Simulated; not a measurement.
Calculation: PBE (plane waves to 420 eV, PAW).

Planar average of the electrostatic potential across the slab, in eV from the highest filled level, for the (112) surface of silicon, 1 pair of surface atoms bonded, Cl on both atoms of one pair (paired Si at depth 0.0 Å), H elsewhere (bottom of the slab: built like the top, H on every dangling bond, free):

```
z (Å)  V (eV)
-----  ------
3.67     4.84
3.95     4.84
4.24     4.84
4.52     4.84
4.80     4.84
5.08     4.84
5.37     4.84
5.65     4.84
5.93     4.84
6.21     4.84
6.50     4.83
6.78     4.81
7.06     4.76
7.34     4.65
7.62     4.38
7.91     3.71
8.19     3.08
8.47     2.55
8.75     1.32
9.04    -1.56
9.32    -3.72
9.60    -4.37
9.88    -4.51
10.17   -4.69
10.45   -4.95
10.73   -4.74
11.01   -4.34
11.30   -4.40
11.58   -4.78
11.86   -4.58
12.14   -4.20
12.43   -4.31
12.71   -4.73
12.99   -4.50
13.27   -4.18
13.56   -4.34
13.84   -4.74
14.12   -4.46
14.40   -4.11
14.69   -4.31
14.97   -4.74
15.25   -4.48
15.53   -4.20
15.81   -4.39
16.10   -4.76
16.38   -4.45
16.66   -4.17
16.94   -4.39
17.23   -4.74
17.51   -4.39
17.79   -4.14
18.07   -4.42
18.36   -4.80
18.64   -4.51
18.92   -4.37
19.20   -4.66
19.49   -5.01
19.77   -4.80
20.05   -4.61
20.33   -4.42
20.62   -3.91
20.90   -2.15
21.18    0.66
21.46    1.83
21.75    1.36
22.03    1.01
22.31    1.83
22.59    3.11
22.87    4.40
23.16    5.00
23.44    5.22
23.72    5.30
24.00    5.33
24.29    5.35
24.57    5.35
24.85    5.35
25.13    5.35
25.42    5.35
25.70    5.36
25.98    5.36
26.26    5.36
26.55    5.36
```

Slab: 56 atoms, 14.5 Å thick at the start with caps and adatoms; k 4x3x1, smearing 0.025 eV, dipole-corrected; 4 atoms held, the rest relaxed; start symmetry kept, larger cells not searched; no spin, no spin-orbit, no U. It is one candidate, not shown to be the stable structure of the face.

Problem. The surface cell has an area of 73.29 Å². What dipole along the normal does the step between the two vacuum levels imply?

Solution. the top vacuum level lies 0.51 eV above the bottom one; p = −ε₀ A ΔV (ε₀ = 0.005526 e/(V·Å)) gives -0.21 e·Å a cell.
